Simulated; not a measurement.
**A computed series for Se: response to strain**

Take Se (space group P3_121, No. 152; made of chains) as the base.

```
Se
1.0
    4.50658     0.00000     0.00000
   -2.25329     3.90281     0.00000
    0.00000     0.00000     4.98884
Se
3
Cartesian
  0.97742   0.00000   4.15736
 -0.48871   0.84647   0.83147
  1.76458   3.05634   2.49442
```

Cartesian axes are those of the cell as printed.

Strains are applied to the cell and any free atomic positions relax; under biaxial strain the out-of-plane vector relaxes too; under stress the whole cell relaxes.

All numbers come from an electronic-structure code, r2SCAN, PAW, cutoff 500 eV, scalar-relativistic without spin-orbit coupling, earlier PAW set.

Notes on the quantities. energy relative to the base: free energy F. smallest direct gap: the smallest found along the lines between high-symmetry k-points.

| change | volume per atom | energy relative to the base | smallest direct gap |
|---|---|---|---|
| base | 29.25 Å³ | 0 meV/atom | 1.55 eV |
| biaxial strain +0.93 %, plane normal [001], relaxed out of plane | (withheld) | – | 1.61 eV |
| biaxial strain +3.40 %, plane normal [001], relaxed out of plane | 30.98 Å³ | – | 1.78 eV |
| isotropic strain −1.55 % | 27.91 Å³ | +3.9 meV/atom | 1.65 eV |
| isotropic strain −0.33 % | 28.96 Å³ | +0.2 meV/atom | 1.57 eV |
| isotropic strain +2.86 % | 31.83 Å³ | +12 meV/atom | 1.33 eV |
| isotropic strain +4.95 % | 33.81 Å³ | (withheld) | 1.17 eV |
| tensor shear ε_xy = −0.41 % | 29.25 Å³ | 0.0 meV/atom | – |
| uniaxial stress, 0.5 GPa tension along z | 29.14 Å³ | (withheld) | (withheld) |
| tensor shear ε_yz = −0.76 % | 29.25 Å³ | +0.3 meV/atom | – |

Question: Some entries are withheld; estimate them.

Answer: 
- biaxial strain +0.93 %, plane normal [001], relaxed out of plane, volume per atom: 29.71 Å³
- isotropic strain +4.95 %, energy relative to the base: +33 meV/atom
- uniaxial stress, 0.5 GPa tension along z, energy relative to the base: +0.4 meV/atom
- uniaxial stress, 0.5 GPa tension along z, smallest direct gap: 1.43 eV

Stability under load was not tested beyond the relaxation. No dispersion term is included, though the crystal is made of layers, chains or molecules, so its spacings can come out too wide.
